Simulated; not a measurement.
Take BeSe in the zinc blende structure (space group F-43m, No. 216; a = 5.1289 Å) as the base.

Now apply this change: a negative pressure, −1 GPa.

Levels (PAW): PBEsol (420 eV, no SOC); PBEsol+SOC (420 eV, spin-orbit coupling included).

The geometry is relaxed with PBEsol.

PBEsol lowest conduction level above the VBM at special points: X 2.49 eV; K 3.65 eV; U 3.65 eV; Γ 4.19 eV
PBEsol valence-band top at Γ: 0.00, 0.00, 0.00 eV
PBEsol pressure: -0.99 GPa

Task: How does going to PBEsol+SOC change the lowest conduction level above the VBM at special points, valence-band top at Γ and pressure?

Result: The lowest conduction level above the VBM at special points goes from X 2.49 eV; K 3.65 eV; U 3.65 eV; Γ 4.19 eV to X 2.35 eV; K 3.50 eV; U 3.50 eV; Γ 4.05 eV; the valence-band top at Γ (three highest Kramers pairs, from the VBM) goes from 0.00, 0.00, 0.00 eV to 0.00, 0.00, -0.44 eV; the pressure remains -0.99 GPa. The threefold valence maximum splits by Δso ≈ 0.44 eV.

Single points use the geometry relaxed with PBEsol. The spin-orbit shifts are approximate. The levels and masses belong to the bands next to the band gap. Load acts through the strain it causes; cell and atoms are relaxed under it. No phonon test of stability was made.
